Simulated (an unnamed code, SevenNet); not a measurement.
For HgBr (I4/mmm, No. 139), the machine-learned potential SevenNet-l3i5 (trained on PBE and PBE+U data) gives:

| Item | Value |
|---|---|
| equilibrium lattice constant a | 4.932 Å |
| lattice parameter c | 11.420 Å |

**Question.** What does r²SCAN (plane waves, PAW; the unnamed code) give for the same quantities?

**Answer.** 
- lattice constant a: 4.736 Å (shrinks by 4.0 %)
- lattice parameter c: 11.277 Å (drops by 1.3 %)

Changes are worked out from the printed values.

Unless a cell is named, each level is at its own relaxed cell (SevenNet-l3i5 34.73, r²SCAN 31.62 Å³/atom).

Levels without +SOC leave out spin–orbit coupling, which shifts energies and cells of such heavy elements.

The unnamed code's density-functional and Hartree–Fock values are scalar-relativistic unless marked +SOC, with PAW data made under PBE.
